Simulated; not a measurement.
Worked example: self-consistent single point of LiTaO3 (R3c, 10 atoms in the cell) in the unnamed code.

Method of the run: HSE06, PAW files made with PBE (plane waves; the unnamed code).

```
LiTaO3
1.0
    2.59008     1.49538     4.64688
   -2.59008     1.49538     4.64688
    0.00000    -2.99077     4.64688
Li Ta O
2 2 6
Direct
  0.71678   0.71678   0.71678
  0.21678   0.21678   0.21678
  0.00054   0.00054   0.00054
  0.50054   0.50054   0.50054
  0.77553   0.38569   0.13327
  0.13327   0.77553   0.38569
  0.38569   0.13327   0.77553
  0.63327   0.88569   0.27553
  0.88569   0.27553   0.63327
  0.27553   0.63327   0.88569
```

Reference input (self-consistent single point, DFT, HSE06, plane waves, PAW files made with PBE): basis.ecutwfc = 420 eV; kpoints.mp_grid.grid = 4 4 4; hamiltonian.xc = hse06; hamiltonian.pseudopotentials = {kind: paw} (the program's default PAW files); scf.occupations.method = gaussian; scf.occupations.width = 0.05 eV. This run's input differs from it in these lines:

Unnamed-code input:
```diff
@@ -19,3 +19,3 @@
 kpoints:
-  mp_grid: { grid: [4, 4, 4] }
+  mp_grid: { grid: [5, 5, 5] }
 hamiltonian:
```

Output (repeated stretches shortened):

```
   [... inner SCF lines left out ...]
SCF 1 stopped early in 4 iterations: F = -23692.826083 eV  dr2 = 3.97e-4
Functional: x = pbe(κ = 0.804, μ = 0.2195149727645171) + 0.25 (exact − pbe) at short range (hse, ω = 0.20786987370883472 Å⁻¹), c = pbe(β = 0.06672455060314922); HSE06 as pw.x's `hse` composes it (authors' and Libxc's form: `xc: wpbeh`)
Exchange kernel: α = 0.2500, screened, ω = 0.2079 Å⁻¹, Wigner–Seitz truncation, v(0) = 1046.8725 eV·Å³, q-mesh 5×5×5, nearest image of the exchange supercell L = 25.90 Å, pair-density grid 24×24×24, without the augmentation charges, whose exchange [...]
   [... lines left out ...]
hybrid outer 2: dexx = +1.217e-6 eV, tail = 2.35e-8 eV, Δε = 1.34e-3 eV (about 2.76e-5 eV left of the loop's levels), ΔF = 1.23e-2 eV/Å (tail 1.14e-3)
Exchange kernel: α = 0.2500, screened, ω = 0.2079 Å⁻¹, Wigner–Seitz truncation, v(0) = 1046.8725 eV·Å³, q-mesh 5×5×5, nearest image of the exchange supercell L = 25.90 Å, pair-density grid 24×24×24, without the augmentation charges, whose exchange [...]
SCF 4 converged in 2 iterations: F = -23692.863005 eV  dr2 = 1.41e-10
hybrid outer 3: dexx = +5.847e-10 eV, tail = 3.17e-10 eV, Δε = 4.20e-5 eV (about 5.19e-6 eV left of the loop's levels), ΔF = 1.32e-4 eV/Å (tail 1.41e-4)
hybrid SCF converged: 3 outer / 15 inner (+4 warm-up), last move |dexx| = 5.85e-10 eV, tail = 3.17e-10 eV
Stability not checked (fock_operator)
Free energy (F): -23692.863005 eV
Frozen-core exchange: fock
Internal energy: -23692.863005 eV  (E = F + TS)
E sigma→0 (E₀):  -23692.863005 eV
Fermi energy:    8.854912 eV
--- Forces (eV/Å), atoms counted from 1 ---
  atom   1  Li     0.00000000     0.00000000     0.02704146
  atom   2  Li    -0.00000000     0.00000000     0.02704146
  atom   3  Ta    -0.00000000     0.00000000    -0.21302320
  atom   4  Ta     0.00000000     0.00000000    -0.21302320
   [... lines left out ...]
  atom  10  O     -0.44806848     0.22968214     0.06199148
--- Stress (GPa, compression-positive) ---
       -8.276698      -0.000000       0.000000
        0.000000      -8.276698       0.000000
       -0.000000       0.000000      -7.662047
  P = ⅓ Tr σ = -8.0718 GPa (-80.718 kbar)
  The stress holds the Pulay correction. Without it, at fixed plane waves, as pw.x and ABINIT print it: P = -8.3259 GPa
```

The run converged, with 19 iterations in all over 4 SCF loops. 

The starting cell comes from a database of computed structures (which also holds hypothetical and non-ambient phases and stackings), without a prior relaxation at this level. Its lattice was rescaled by a random factor within 2.5 % of one. With a pressure of about -8 GPa the cell is away from its equilibrium volume at this level. The unnamed code's pressure includes its estimate of the finite-basis (Pulay) stress.

These are the values that this program gave at this level, and no reference.

Cost on one core of a shared machine: roughly 3 min.
